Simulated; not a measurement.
The parent structure is Mo₃Si in the A15 (Cr3Si type) structure (space group Pm-3n, No. 223; a = 4.906 Å). Axes: x, y, z lie along the cube axes.

(Cell as relaxed with PBE.)

Levels (PAW, earlier PAW set): PBE (420 eV, spin-orbit coupling left out); r2SCAN (500 eV, no spin-orbit coupling).

Each level relaxes its own structure.

```tsv
base	PBE	r2SCAN
volume per atom	14.76 Å³	14.57 Å³
lattice parameter a	4.906 Å	4.885 Å
band gap	zero	zero
```

Perturbation: tensile biaxial strain of 0.78 % in the plane normal to [110], as in epitaxy on a mismatched substrate; the out-of-plane cell vector and the atoms relax.

| quantity | PBE | r2SCAN |
|---|---|---|
| volume per atom | 14.90 Å³ | … |
| pressure (mean of the normal stresses, compression positive) | -2.3 GPa | … |

Task: Predict the r2SCAN column.

Result: 
- volume per atom, r2SCAN: 14.71 Å³
- pressure (mean of the normal stresses, compression positive), r2SCAN: -2.4 GPa

PBE's volume per atom lies 0.19 Å³ above r2SCAN's (1.3 %); PBE's pressure lies 0.18 GPa above r2SCAN's. Neither level is exact; r2SCAN is the comparison here, not a measurement.

Without a gap, meshes like the base's 10×10×10 leave anisotropic stresses uncertain by several tenths of a GPa, and small strain energies with them. No phonon test of stability was made. All final runs are without spin polarisation.
